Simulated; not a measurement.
Results of PBE (PAW) for L1₀ (CuAu-type) CuAu.

Numerical settings: plane-wave cutoff 520 eV, 24×24×18 k mesh (along the axes of the cell as run), Fermi–Dirac smearing of the program's default width, no spin polarisation, scalar-relativistic PAW data made under PBE.

Computed at the level's own relaxed cell.

Elastic tensor (GPa, Voigt notation, ions relaxed):

```
  162.4   127.6   133.8     0.0     0.0     0.0
  127.6   162.4   133.8     0.0     0.0     0.0
  133.8   133.8   149.6     0.0     0.0     0.0
    0.0     0.0     0.0    58.9     0.0     0.0
    0.0     0.0     0.0     0.0    58.9     0.0
    0.0     0.0     0.0     0.0     0.0    35.4
```

Q: Work out the Voigt, Reuss and Hill averages of the bulk and shear moduli, Young's modulus and Poisson's ratio from the printed constants.

A: K_V = [C11 + C22 + C33 + 2(C12 + C13 + C23)]/9 = [474.4 + 2 × 395.2]/9 = 140.5 GPa. G_V = [474.4 − 395.2 + 3 × 153.2]/15 = 35.9 GPa. From the compliances S = C⁻¹, K_R = 140.4 and G_R = 21.7 GPa. Hill means: K = 140.4, G = 28.8 GPa. E = 9KG/(3K + G) = 81 GPa, ν = (3K − 2G)/(6K + 2G) = 0.40, K/G = 4.88.

Spin–orbit coupling is not included; it can shift volumes and moduli of such heavy elements.

Computed values are for the static lattice.
